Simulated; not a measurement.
**A computed series for AlN: thickness series**

Take AlN in the zinc blende structure (space group F-43m, No. 216) as the base.

```
CELL_PARAMETERS angstrom
      0.00000     2.20127     2.20127
      2.20127     0.00000     2.20127
      2.20127     2.20127     0.00000
ATOMIC_POSITIONS crystal
  N  0.75000 0.75000 0.75000
  Al 0.00000 0.00000 0.00000
```

Cartesian axes are those of the cell as printed.

Free-standing slabs (2 atom(s) a layer) normal to [110] with 15 Å of vacuum; in-plane cell held at bulk.

Levels (PAW, earlier PAW set): PBE (420 eV, no spin-orbit coupling); r2SCAN (500 eV, no spin-orbit coupling).

The base cell above is that of PBE; each level relaxes its own structures.

```
case      band gap, PBE  band gap, r2SCAN
--------  -------------  ----------------
1 layer         1.21 eV           1.64 eV
2 layers        2.86 eV           3.38 eV
3 layers        1.59 eV           2.08 eV
4 layers        2.45 eV           3.01 eV
5 layers        2.28 eV           2.84 eV
6 layers        2.57 eV           3.15 eV
7 layers        2.53 eV           3.11 eV
```

PBE lies below r2SCAN in every row, by 0.43 eV to 0.58 eV. They put the cases in the same order.

No phonon test of stability was made. This is not the structure that AlN has at room temperature and ambient pressure.
